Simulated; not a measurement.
Given:

```xyz
2
Lattice="3.5845 0.0000 0.0000 0.0000 3.5845 0.0000 0.0000 0.0000 3.5845" Properties=species:S:1:pos:R:3 pbc="T T T"
Al     1.7922     1.7922     1.7922
Gd     0.0000     0.0000     0.0000
```

Spin-polarised, with starting moments of sign Al0 Gd+.

A single point; the geometry was relaxed with PBEsol.

Method: r2SCAN (PAW, no spin-orbit coupling). Γ-centred 13×13×13 mesh, Fermi–Dirac width 0.05 eV.

### Question
Predict the band gap and pressure.

### Answer
Band gap: zero
Pressure: 2.5 GPa

The magnetic state is the one reached from the starting moments; lower states were not searched for. The f-shell occupation is the one the SCF found; it was not checked against other f-shell states. The other levels were not relaxed again; they use the same geometry. A substituted structure can be a hypothetical phase: it was relaxed in the symmetry of its start and not tested for stability.
